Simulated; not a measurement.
# Effect of biaxial strain +3.00 %, plane normal [001], relaxed out of plane on AlN

Take AlN in the zinc blende structure (space group F-43m, No. 216; a = 4.3423 Å) as the base. Axes: x, y, z lie along the cube axes.

Modification: tensile biaxial strain of 3.00 % in the plane normal to [001], as in epitaxy on a mismatched substrate; the out-of-plane cell vector and the atoms relax.

Calculations: LDA, scalar-relativistic without spin-orbit coupling. Settings: 13×13×13 k-points, 0.05 eV Fermi–Dirac smearing.

- Volume per atom = 10.47 Å³ (base 10.23 Å³)
- Space group = I-4m2 (No. 119) (base F-43m (No. 216))
- Shortest interatomic distance = 3.583 bohr (base 3.553 bohr)
- Energy relative to the base (free energy F) = +15 meV/atom
- Band gap = 2.91 eV (base 3.25 eV)
- Gap character = indirect, Γ → M
- Electron mass = 0.48 mₑ along k, 0.35 mₑ across (at M, which is the base's X point along the plane normal) (base 0.52 mₑ along k, 0.32 mₑ across (at X))
- Hole mass = 0.32 mₑ out of plane, 1.4 mₑ in plane (at Γ)
- Valence-band top at Γ (three highest levels, from the VBM) = 0.00, -0.24, -0.24 eV
- Out-of-plane strain = -3.59 %
- Ratio −ε⊥/ε∥ = 1.20
- Mean in-plane stress (compression positive) = -7.3 GPa

Final structure (turned so that z lies along the plane normal):

```xyz
2
Lattice="3.1626 0.0000 0.0000 0.0000 3.1626 0.0000 1.5813 -1.5813 2.0932" Properties=species:S:1:pos:R:3 pbc="T T T"
Al     0.0000     0.0000     0.0000
N      3.1626     1.5813     1.0466
```

Effective masses come from finite differences of ±0.01 Å⁻¹. Along k means along the line from Γ to the band edge. Stability against distortions was not tested. This is not the structure that AlN has at room temperature and ambient pressure. Labels are those of the standard path for the cell's own space group.
